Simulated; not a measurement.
Start from MgO in the rock salt structure (space group Fm-3m, No. 225; a = 4.2544 Å). Axes: x, y, z lie along the cube axes.

Calculations: PBE/PAW, scalar-relativistic without spin-orbit coupling, earlier PAW set.

It is then changed as follows: the cell is compressed by 5.34 % along x with no lateral relaxation, atoms relaxed at fixed cell.

Predict the stress tensor and what it implies for the stiffness.

Stress of the strained cell less that of the base (GPa, compression positive):
```
  20.07    0.00    0.00
   0.00    5.36    0.00
   0.00    0.00    5.36
```

Then −Δσ_ii/ε with ε = -0.0534 gives secant stiffness values (nonlinear terms included at this strain): C11 ≈ 376 GPa, C12 ≈ 100 GPa and C13 ≈ 100 GPa.

As a check, the harmonic strain energy −½ V₀ Δσ:ε is 32 meV/atom; the computed energy rise is 29 meV/atom.

Stability against distortions was not tested.
